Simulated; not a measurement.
Symmetric slabs, relaxed from ideal cuts in 1x1 cells, of elemental solids: surface energy (J/m²) by functional, in the program (plane waves, PAW). All structures are PBE's; the other columns are single points with references at the same level. No spin-orbit coupling, Hubbard U or dispersion.

```json
[
 {"system": "hcp Y (10-11), ideal cut with outer spacing 0.46 Å", "PBE": "0.99", "LDA": "1.09", "PBEsol": "1.07", "RPBE": "0.91", "r2SCAN": "1.06"},
 {"system": "hcp Tl (11-20), ideal cut with outer spacing 1.79 Å", "PBE": "0.30", "LDA": "0.48", "PBEsol": "0.41", "RPBE": "0.19", "r2SCAN": "0.38"},
 {"system": "hcp Be (20-21), ideal cut with outer spacing 0.16 Å", "PBE": "1.89", "LDA": "2.15", "PBEsol": "2.06", "RPBE": "1.74", "r2SCAN": "1.94"},
 {"system": "hcp Be (21-30), ideal cut with outer spacing 0.25 Å", "PBE": "2.08", "LDA": "2.34", "PBEsol": "2.26", "RPBE": "1.94", "r2SCAN": "2.14"},
 {"system": "fcc Ca (100), ideal cut with outer spacing 2.77 Å", "PBE": "0.46", "LDA": "0.51", "PBEsol": "0.50", "RPBE": "0.41", "r2SCAN": "0.49"},
 {"system": "hcp Hf (10-11), ideal cut with outer spacing 0.41 Å", "PBE": "1.77", "LDA": "1.98", "PBEsol": "1.93", "RPBE": "1.66", "r2SCAN": "1.96"},
 {"system": "hcp Ru (20-23), ideal cut with outer spacing 0.15 Å", "PBE": "3.10", "LDA": "3.71", "PBEsol": "3.54", "RPBE": "2.84", "r2SCAN": "3.33"},
 {"system": "fcc Au (221), ideal cut with outer spacing 0.69 Å", "PBE": "0.79", "LDA": "1.29", "PBEsol": "1.12", "RPBE": "0.56", "r2SCAN": "0.97"},
 {"system": "hcp Be (21-32), ideal cut with outer spacing 0.23 Å", "PBE": "2.38", "LDA": "2.66", "PBEsol": "2.56", "RPBE": "2.23", "r2SCAN": "2.47"},
 {"system": "fcc Al (331), ideal cut with outer spacing 0.93 Å", "PBE": "0.96", "LDA": "1.13", "PBEsol": "1.12", "RPBE": "0.87", "r2SCAN": "1.08"},
 {"system": "hcp Zn (11-21), ideal cut with outer spacing 0.64 Å", "PBE": "0.92", "LDA": "1.31", "PBEsol": "1.20", "RPBE": "0.74", "r2SCAN": "1.17"},
 {"system": "hcp Zr (10-10), ideal cut with outer spacing 0.93 Å", "PBE": "1.67", "LDA": "1.86", "PBEsol": "1.82", "RPBE": "1.56", "r2SCAN": "1.82"}
]
```

The rows are a random draw from the class, without slabs that broke up, higher cuts of a face and adsorbates that left their site. Mean shift from PBE over these rows: LDA 0.27 J/m² (from 0.06 to 0.62, 12 rows); PBEsol 0.19 J/m² (from 0.04 to 0.44, 12 rows); RPBE -0.14 J/m² (from -0.25 to -0.04, 12 rows); r2SCAN 0.13 J/m² (from 0.03 to 0.25, 12 rows).

The program is an electronic-structure code.
